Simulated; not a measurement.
Consider this model of amorphous silicon carbide (Si$_{24}$C$_{40}$). The frame is taken from the quench, at a set temperature of 300 K (mean kinetic temperature of the stretch 344 K), run with the CHGNet potential and a short-range wall. The volume is set by the preparation, not predicted. It is a model cell: composition and starting density were chosen by hand, and all elements were melted together. The stretch lasted under a few ps.

```yaml
crystal:
  lattice:
    - [8.57916, 0.00000, 0.00000]
    - [0.00000, 8.57916, 0.00000]
    - [0.00000, 0.00000, 8.57916]
  atoms:
    - { symbol: Si, position: [0.91517, 0.87332, 0.40049] }
    - { symbol: Si, position: [0.32219, 0.31425, 0.33315] }
    - { symbol: Si, position: [0.37364, 0.10043, 0.71941] }
    - { symbol: Si, position: [0.85162, 0.33672, 0.76685] }
    - { symbol: Si, position: [0.57198, 0.26724, 0.48893] }
    - { symbol: Si, position: [0.00290, 0.48056, 0.50089] }
    - { symbol: Si, position: [0.89158, 0.18765, 0.20399] }
    - { symbol: Si, position: [0.73602, 0.09511, 0.90942] }
    - { symbol: Si, position: [0.58965, 0.92215, 0.47066] }
    - { symbol: Si, position: [0.51432, 0.81722, 0.69582] }
    - { symbol: Si, position: [0.20226, 0.32626, 0.67213] }
    - { symbol: Si, position: [0.71050, 0.58917, 0.89760] }
    - { symbol: Si, position: [0.17033, 0.01848, 0.96559] }
    - { symbol: Si, position: [0.27196, 0.73216, 0.43874] }
    - { symbol: Si, position: [0.74913, 0.77950, 0.16676] }
    - { symbol: Si, position: [0.63972, 0.58096, 0.43876] }
    - { symbol: Si, position: [0.49966, 0.20358, 0.00848] }
    - { symbol: Si, position: [0.04000, 0.66479, 0.14950] }
    - { symbol: Si, position: [0.85148, 0.50652, 0.28849] }
    - { symbol: Si, position: [0.20774, 0.66449, 0.88039] }
    - { symbol: Si, position: [0.26491, 0.05528, 0.39281] }
    - { symbol: Si, position: [0.43450, 0.87885, 0.13901] }
    - { symbol: Si, position: [0.61119, 0.41149, 0.14083] }
    - { symbol: Si, position: [0.34482, 0.62261, 0.10764] }
    - { symbol: C, position: [0.51859, 0.41626, 0.33408] }
    - { symbol: C, position: [0.34242, 0.21833, 0.52484] }
    - { symbol: C, position: [0.57285, 0.49066, 0.75689] }
    - { symbol: C, position: [0.91557, 0.54493, 0.84496] }
    - { symbol: C, position: [0.42867, 0.48254, 0.84031] }
    - { symbol: C, position: [0.19632, 0.27383, 0.01542] }
    - { symbol: C, position: [0.87369, 0.96960, 0.78131] }
    - { symbol: C, position: [0.02136, 0.37521, 0.20558] }
    - { symbol: C, position: [0.04264, 0.53691, 0.96822] }
    - { symbol: C, position: [0.97434, 0.13627, 0.55157] }
    - { symbol: C, position: [0.30145, 0.52193, 0.72833] }
    - { symbol: C, position: [0.99111, 0.02648, 0.67777] }
    - { symbol: C, position: [0.08323, 0.39074, 0.04721] }
    - { symbol: C, position: [0.37190, 0.60001, 0.59358] }
    - { symbol: C, position: [0.71292, 0.77623, 0.37917] }
    - { symbol: C, position: [0.62642, 0.88428, 0.01750] }
    - { symbol: C, position: [0.63271, 0.32114, 0.70656] }
    - { symbol: C, position: [0.40510, 0.89104, 0.35794] }
    - { symbol: C, position: [0.69718, 0.10874, 0.43418] }
    - { symbol: C, position: [0.00127, 0.01447, 0.10668] }
    - { symbol: C, position: [0.01072, 0.66304, 0.60402] }
    - { symbol: C, position: [0.14018, 0.44210, 0.31916] }
    - { symbol: C, position: [0.66253, 0.78971, 0.86779] }
    - { symbol: C, position: [0.07974, 0.80642, 0.53475] }
    - { symbol: C, position: [0.54275, 0.60720, 0.62543] }
    - { symbol: C, position: [0.75106, 0.57155, 0.10647] }
    - { symbol: C, position: [0.91741, 0.68298, 0.74771] }
    - { symbol: C, position: [0.26323, 0.19030, 0.15166] }
    - { symbol: C, position: [0.98713, 0.29506, 0.60352] }
    - { symbol: C, position: [0.35565, 0.06394, 0.08598] }
    - { symbol: C, position: [0.95764, 0.86301, 0.17822] }
    - { symbol: C, position: [0.43915, 0.43705, 0.99829] }
    - { symbol: C, position: [0.20188, 0.60817, 0.26626] }
    - { symbol: C, position: [0.19183, 0.86598, 0.81142] }
    - { symbol: C, position: [0.86234, 0.10260, 0.40731] }
    - { symbol: C, position: [0.22107, 0.20420, 0.85977] }
    - { symbol: C, position: [0.56583, 0.17728, 0.80084] }
    - { symbol: C, position: [0.81964, 0.81648, 0.80378] }
    - { symbol: C, position: [0.70329, 0.21986, 0.08955] }
    - { symbol: C, position: [0.12258, 0.91147, 0.67236] }
```

Calculation: PBE, scalar-relativistic without spin-orbit coupling (plane waves to 420 eV, PAW). Sampling: one k-point at (1/4, 1/4, 1/4); Fermi-Dirac width 0.05 eV; no spin polarisation.

Q: What static pressure (without the ions' kinetic part) does the frame have on this sampling and cutoff?

A: 94.5 kbar

Q: Which atoms bear the largest forces, and how large is the r.m.s. force component?

A: Si2 (3.93 eV/Å along [-0.18, 0.89, -0.43]), C62 (3.59 eV/Å along [0.83, 0.14, -0.54]), C43 (2.84 eV/Å along [-0.92, -0.29, 0.28]), Si21 (2.75 eV/Å along [-0.89, -0.44, 0.14]), C45 (2.73 eV/Å along [-0.53, 0.40, 0.75]), C36 (2.54 eV/Å along [0.28, -0.87, 0.40]), C64 (2.40 eV/Å along [-0.78, 0.33, -0.54]), C50 (2.37 eV/Å along [-0.84, 0.39, 0.38]). The r.m.s. component is 1.06 eV/Å.
